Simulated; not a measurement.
Input of the mobility step, PBE, finite-displacement electron-phonon coupling, linearised Boltzmann equation, Ge (Fd-3m). Condition of this run: hydrostatic pressure 6 GPa (the target of the relaxation).

Input:
```
crystal:
  lattice:
    - [0.0, 2.800856583, 2.800856583]
    - [2.800856583, 0.0, 2.800856583]
    - [2.800856583, 2.800856583, 0.0]
  atoms:
    - { symbol: Ge, position: [0.0, 0.0, 0.0] }
    - { symbol: Ge, position: [0.25, 0.25, 0.25] }
kpoints:
  mp_grid: { grid: [8, 8, 8] }
hamiltonian:
  xc: pbe
  pseudopotentials: { kind: paw }
scf:
  occupations: { method: fixed }
phonons:
  supercell: [4, 4, 4]
  carrier_mobility: { temperatures: [150, 200, 250, 300, 350, 400, 500, 600] }
```

An excerpt of its output:

```
--- Carrier mobility (electrons): potentials and phonons of a 4×4×4 supercell ---
  scattering by the run's harmonic phonons alone; scattering by impurities, by other carriers and their screening is left out, and so is spin–orbit coupling
  band edge at 9.2552 eV
  valley at (0.0000 0.0000 0.0000), 1 points alike, 32.26 meV above the edge
  valley at (0.0000 0.0000 -0.5000), 4 points alike, 0.00 meV above the edge
  valley at (0.0000 0.4035 0.4035), 6 points alike, 245.01 meV above the edge
  a displaced site's charge and quadrupole, each over the dielectric constant: up to 0.000 e and 0.580 e·Å; the charges' sum missed by 0.116 e
  the run chose the mesh 114×114×114 (1.0 steps from a valley's bottom to the thermal energy of 150 K, as the couplings on a denser one leave too little of the memory); type phonons.carrier_mobility.mesh for another
  mobility, cm²/(V·s), of a tensor a third of its trace; what the velocities' spread within the cells of the mesh adds; mean energy transported, in kT; Lorenz number, in (k/e)²:
           mesh  steps/k_T     T (K)         cm⁻³     solution         MRTA        SERTA  in cells    energy    Lorenz
    114×114×114       1.00    150.00          few     1.5641e4     1.5651e4     1.6039e4   16.44 %     1.875     1.747
    114×114×114       1.15    200.00          few     9.5215e3     9.5308e3     9.7286e3   12.32 %     1.878     1.772
    114×114×114       1.29    250.00          few     6.4987e3     6.5057e3     6.6183e3    9.88 %     1.882     1.799
    114×114×114       1.41    300.00          few     4.7651e3     4.7701e3     4.8393e3    8.27 %     1.884     1.800
    114×114×114       1.53    350.00          few     3.6655e3     3.6692e3     3.7140e3    7.11 %     1.882     1.775
    114×114×114       0.71    400.00          few     2.9166e3     2.9194e3     2.9495e3    6.25 %     1.874     1.729
    114×114×114       0.80    500.00          few     1.9730e3     1.9747e3     1.9892e3    5.06 %     1.843     1.597
    114×114×114       0.88    600.00          few     1.4092e3     1.4103e3     1.4176e3    4.29 %     1.795     1.455
       57×57×57       0.50    150.00          few     1.8236e4     1.8240e4     1.8430e4   55.87 %     1.724     1.687
       57×57×57       0.58    200.00          few     1.0566e4     1.0571e4     1.0695e4   45.46 %     1.763     1.756
       57×57×57       0.64    250.00          few     7.0095e3     7.0138e3     7.0993e3   38.07 %     1.793     1.801
       57×57×57       0.71    300.00          few     5.0493e3     5.0526e3     5.1135e3   32.66 %     1.814     1.810
       57×57×57       0.76    350.00          few     3.8393e3     3.8418e3     3.8864e3   28.56 %     1.826     1.788
       57×57×57       0.36    400.00          few     3.0305e3     3.0324e3     3.0656e3   25.38 %     1.828     1.743
       57×57×57       0.40    500.00          few     2.0296e3     2.0308e3     2.0500e3   20.83 %     1.810     1.610
       57×57×57       0.44    600.00          few     1.4413e3     1.4422e3     1.4537e3   17.77 %     1.771     1.465
  SERTA leaves out what is scattered into a state
  not converged in the mesh: from the mesh of half the divisions the mobility moves by up to 16.59 %; 16.4 % of it stand in the velocities' spread within the cells; MRTA moves by up to 16.54 %; SERTA moves by up to 14.90 % and is not to be used
  the changes of the potential over all sites missed a rigid shift's by 0.02 % (the site terms' by 0.54 %)
  the long waves of the potentials, up to 0.486 1/Å, are read off 3 elongated supercells
  the phonons are corrected at the wavevectors of the elongated supercells: the repeat alone misses a frequency there by up to 11.05 %, and what leaves one of them out by up to 8.02 %
```

Scattering by harmonic phonons alone: no impurities, screening or carrier-carrier scattering, bands fixed at 0 K. From the mesh of half the divisions the mobilities move by up to 17 %, most at 150 K, so they are not converged in the mesh. The mesh was bound by memory.
